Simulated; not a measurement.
Band offsets of GaN less AlN at a (001) junction, both in the zinc blende type (AlN and GaN held in this type, which need not be the stable form) on the lattice of SiC, plain interfaces, from a 11/9 superlattice relaxed at PBE. Every level ran on that geometry; hybrids on coarser meshes.

Levels used, each named beside its values: PBE (plane waves to 420 eV, PAW); r2SCAN (plane waves to 500 eV, PAW); HSE06 (plane waves to 420 eV, PAW); HSE06 with spin-orbit coupling (plane waves to 420 eV, PAW). Geometries and values that name no level are of the first. Values not marked SOC have no spin–orbit coupling; PBE gaps are too small against experiment. Its k-point mesh 8×8×1, Fermi–Dirac width 0.01 eV. HSE06 ran on meshes of its own (6×6×5, 6×6×4, 6×6×1); its edges and gaps are taken over the mesh and over extra points off it, mostly where PBE has its edges.

```json
[
 {"level": "PBE", "valence offset (eV)": "+0.90", "conduction offset (eV)": "-0.74", "alignment": "type I"},
 {"level": "r2SCAN", "valence offset (eV)": "+0.96", "conduction offset (eV)": "-0.88", "alignment": "type I"},
 {"level": "HSE06 edges, PBE line-up", "valence offset (eV)": "(withheld)", "conduction offset (eV)": "(withheld)", "alignment": "(withheld)"},
 {"level": "HSE06", "valence offset (eV)": "(withheld)", "conduction offset (eV)": "(withheld)", "alignment": "–"},
 {"level": "HSE06+SOC", "valence offset (eV)": "(withheld)", "conduction offset (eV)": "(withheld)", "alignment": "(withheld)"}
]
```

Problem. Some entries are withheld; supply them.

Solution. 
- HSE06 edges, PBE line-up, valence offset (eV): +1.00
- HSE06 edges, PBE line-up, conduction offset (eV): -0.61
- HSE06 edges, PBE line-up, alignment: type I
- HSE06, valence offset (eV): +0.96
- HSE06, conduction offset (eV): -0.66
- HSE06+SOC, valence offset (eV): +0.96
- HSE06+SOC, conduction offset (eV): -0.66
- HSE06+SOC, alignment: type I

Against the last row, PBE's valence offset differs by -0.06 eV and its conduction offset by -0.08 eV (PBE less that row).
